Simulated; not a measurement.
Reference: TaC (Fm-3m), PBEsol, DFPT electron-phonon coupling, linearised Boltzmann equation (plane waves, PAW, scalar-relativistic); geometry: relaxed with this functional, without spin-orbit coupling.

```
CELL_PARAMETERS angstrom
      0.00000     2.21978     2.21978
      2.21978     0.00000     2.21978
      2.21978     2.21978     0.00000
ATOMIC_POSITIONS crystal
  Ta 0.00000 0.00000 0.00000
  C  0.50000 0.50000 0.50000
```

| Quantity | Result |
|---|---|
| resistivity at 300 K | 15.0 μΩ·cm |

Problem. Replace Ta by Nb on the same sites and relax. What happens?

Solution. NbC (Fm-3m): volume per atom 10.9 to 11.0 Å³; resistivity at 300 K rises (15.0 μΩ·cm to 18.1 μΩ·cm).

Problem. Swap Ta for Ti, keeping the structure type. How do these values move?

Solution. TiC (Fm-3m): volume per atom 10.9 to 9.9 Å³; resistivity at 300 K falls (15.0 μΩ·cm to 12.5 μΩ·cm).

Problem. Replace Ta by Zr on the same sites and relax. What happens?

Solution. ZrC (Fm-3m): volume per atom 10.9 to 12.7 Å³; resistivity at 300 K stays about the same (15.0 μΩ·cm to 16.1 μΩ·cm).

Moves up to 8 % count as about the same. Metals; harmonic phonons alone scatter; means over directions. Halving the electron mesh moves these values by up to 6 %; q meshes are mostly untested. Spin-orbit coupling is left out.

The missing spin-orbit coupling matters most for TaC (Fm-3m).
